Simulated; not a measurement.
The slab is alpha-Al2O3(0001), fully hydroxylated, (sqrt3 x sqrt3)R30 cell, 3 oxygen layers, lowest OH layer fixed; cell 8.3 x 8.3 Å at 120°; about 4 Å thick over the host's atoms, 18 atoms held. Level of theory: PBE-D3(BJ) (plane waves to 420 eV, PAW). Sampling: 1x1x1 k points. The slab states were run without spin polarisation. No spin-orbit coupling. No Hubbard U. Results hold for this slab, coverage and mesh. All energies are electronic energies at 0 K, without vibrations. Each state was relaxed from one prepared geometry.

End state of this step: H2O attacks the fragment of WCl6 (once exchanged) and HCl forms. Atoms near the product:

```csv
atom,x (Å),y (Å),z (Å)
W(a0),-4.042,4.429,8.745
Cl(a1),-0.559,4.447,11.144
Cl(a2),-6.413,3.815,9.048
Cl(a4),-3.855,4.496,11.208
Cl(a5),-4.867,6.564,9.053
Cl(a6),-3.674,2.180,9.011
O(b0),-2.219,4.842,8.706
H(b1),-1.870,4.379,11.450
H(b2),-1.582,4.786,9.483
```

What energy does it take to move HCl into the gas, one a cell, with the surface relaxed behind it, and what are its closest contacts before it leaves?

0.47 eV. Its closest contacts to the rest of the cell: Cl(a1)...H(b2) 1.98 Å, H(b1)...Cl(a4) 2.00 Å, H(b1)...H(b2) 2.03 Å.
